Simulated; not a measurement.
An input (DFT with PBEsol-D3(BJ), PAW potentials and a 420 eV plane-wave cutoff, no spin-orbit coupling):

Input:
```yaml
crystal:
  lattice:
    - [3.1646815623, 0, 0]
    - [-1.5823407812, 2.7406946279, 0]
    - [0, 0, 6.3272172571]
  atoms:
    - { symbol: P, position: [0.3333333333, 0.6666666667, 0.25] }
    - { symbol: P, position: [0.6666666667, 0.3333333333, 0.75] }
    - { symbol: N, position: [0.3333333333, 0.6666666667, 0.75] }
    - { symbol: N, position: [0.6666666667, 0.3333333333, 0.25] }
basis: { ecutwfc: 420, ecutrho_ratio: 4, xc_grid: 2, fft_grid_basis: typed }
kpoints: { mp_grid: { grid: [17, 17, 8] } }
hamiltonian:
  xc: pbesol
  dispersion: d3bj
  pseudopotentials: { kind: paw }
scf: { occupations: { method: fermi_dirac, width: 0.05 }, convergence: { dr2_threshold: 0.0000000004 } }
output: { forces: true, stress: true }
checkpoint: { write: state.ck, write_every: 1000 }
```

**Question.** Which symmetry and how many k-points will the program report, and about how many plane waves at Γ?

**Answer.** Space group P63/mmc (ITA 194) with 24 operations, k-points 165 of 2312, and 1053 plane waves at Γ.

Relaxations started from symmetric cells, and stability against distortions was not tested. All final runs are without spin polarisation. The cell is BN, after this change: B → P; the result is a hypothetical phase, not in the database extracts checked. PN changed shape or symmetry markedly on relaxing and may have left the parent's structure type.
